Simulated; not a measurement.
Starting geometry of a relaxation of a model of amorphous alumina (Al₃₂O₄₈), as a machine-learned potential (CHGNet) and a short ab initio anneal left it, thermal displacements included (the thermostat lags, so the frame can be far hotter than the set 300 K). It is a model cell: composition and starting density were chosen by hand, and all elements were melted together.

```
Al2O3
1.0
    9.61033     0.00000     0.00000
    0.00000     9.61033     0.00000
    0.00000     0.00000     9.61033
Al O
32 48
Direct
  0.54984   0.76316   0.46544
  0.34094   0.94903   0.46438
  0.76761   0.62698   0.64094
  0.78460   0.89566   0.72485
  0.38462   0.23355   0.19437
  0.96877   0.38676   0.53436
  0.32767   0.60745   0.70333
  0.37649   0.50116   0.42629
  0.57289   0.96223   0.22580
  0.81443   0.46078   0.08339
  0.57791   0.37231   0.65372
  0.18077   0.35377   0.76157
  0.32741   0.71306   0.21592
  0.07691   0.07063   0.67979
  0.80757   0.82219   0.99922
  0.07767   0.24799   0.06662
  0.26637   0.86879   0.73367
  0.36195   0.47400   0.03371
  0.88733   0.03243   0.24911
  0.52432   0.77253   0.94817
  0.61793   0.59117   0.20244
  0.09084   0.82814   0.39651
  0.63565   0.29010   0.32198
  0.16452   0.22914   0.44261
  0.78380   0.14402   0.55175
  0.58226   0.20415   0.95793
  0.01890   0.96714   0.95515
  0.10910   0.48125   0.24437
  0.87214   0.67760   0.36086
  0.03134   0.64337   0.80660
  0.86674   0.36241   0.81553
  0.50915   0.07048   0.74109
  0.77326   0.13683   0.36671
  0.16122   0.93759   0.53780
  0.17416   0.71402   0.70025
  0.41496   0.47403   0.61523
  0.67567   0.50464   0.73115
  0.67540   0.80213   0.86495
  0.22369   0.31479   0.15524
  0.66573   0.77654   0.60560
  0.55060   0.14523   0.20265
  0.48061   0.84751   0.10480
  0.74530   0.30185   0.95844
  0.78253   0.64912   0.09411
  0.28943   0.46750   0.87012
  0.92958   0.03950   0.59172
  0.75145   0.93881   0.15975
  0.70354   0.42353   0.22235
  0.50714   0.26121   0.78219
  0.07275   0.46117   0.67837
  0.51852   0.93028   0.40298
  0.92473   0.49865   0.91606
  0.23333   0.57715   0.14813
  0.38700   0.75209   0.83377
  0.01754   0.07448   0.10672
  0.86886   0.29177   0.65485
  0.67501   0.04665   0.67010
  0.97823   0.39353   0.15589
  0.46420   0.37462   0.31671
  0.19142   0.41461   0.42850
  0.98536   0.25696   0.40328
  0.49662   0.60376   0.05885
  0.25026   0.83363   0.32162
  0.69617   0.70711   0.35647
  0.29793   0.13262   0.37235
  0.52512   0.05034   0.91183
  0.04210   0.64870   0.32640
  0.98666   0.79589   0.97578
  0.89904   0.72795   0.70792
  0.37890   0.71969   0.55447
  0.61851   0.27987   0.50439
  0.86755   0.54652   0.49459
  0.16730   0.21410   0.63484
  0.45163   0.63342   0.31658
  0.85227   0.98652   0.88105
  0.08081   0.25480   0.89320
  0.93523   0.87435   0.34881
  0.14927   0.98826   0.82375
  0.46992   0.32411   0.04918
  0.38094   0.98157   0.64662
```

These are PBE, scalar-relativistic without spin-orbit coupling (plane waves to 420 eV, PAW) values and carry that method's errors. Sampling: the zone centre alone; Fermi-Dirac width 0.02 eV; no spin polarisation. The cell may change its volume, not its shape.

Neighbours within Al-Al 2.66 Å, Al-O 2.32 Å, O-O 1.58 Å count as bonded. Two cations that share two anions don't count as bonded, nor two that share one unless they lie closer than Al-Al 2.59 Å.

Question: What does the relaxation do?

Answer: The energy falls by 141 meV/atom in 9 steps, and the largest force component goes from 4.14 to 0.007 eV/Å. Self-consistency was reached. The volume changes by +1.6 %, to 901.6 Å³ (the energy change holds a step of up to some meV/atom where a fresh plane-wave basis is taken at the new cell). Stress components of up to 4.0 GPa stay. Mean coordination at one set of cut-offs (metal atoms count anions alone where O, N, F or Cl are present): Al 4.38 to 4.50, O 2.92 to 3.00.

Question: Which 12 atoms move most, and how (Å, apart from the cell's own change and a common shift)?

Answer: 
```json
[
 {"atom": "Al31", "dx": "-0.41", "dy": "0.24", "dz": "-0.01"},
 {"atom": "O44", "dx": "0.15", "dy": "-0.03", "dz": "0.42"},
 {"atom": "O61", "dx": "0.19", "dy": "0.35", "dz": "0.20"},
 {"atom": "O60", "dx": "0.28", "dy": "0.30", "dz": "-0.14"},
 {"atom": "O39", "dx": "-0.17", "dy": "-0.16", "dz": "0.34"},
 {"atom": "O79", "dx": "-0.39", "dy": "-0.09", "dz": "-0.02"},
 {"atom": "Al24", "dx": "0.15", "dy": "0.33", "dz": "0.05"},
 {"atom": "O38", "dx": "0.11", "dy": "-0.24", "dz": "0.26"},
 {"atom": "Al14", "dx": "0.09", "dy": "-0.19", "dz": "-0.27"},
 {"atom": "Al6", "dx": "-0.20", "dy": "0.21", "dz": "0.15"},
 {"atom": "Al29", "dx": "-0.11", "dy": "-0.01", "dz": "-0.30"},
 {"atom": "O35", "dx": "-0.02", "dy": "-0.15", "dz": "0.28"}
]
```
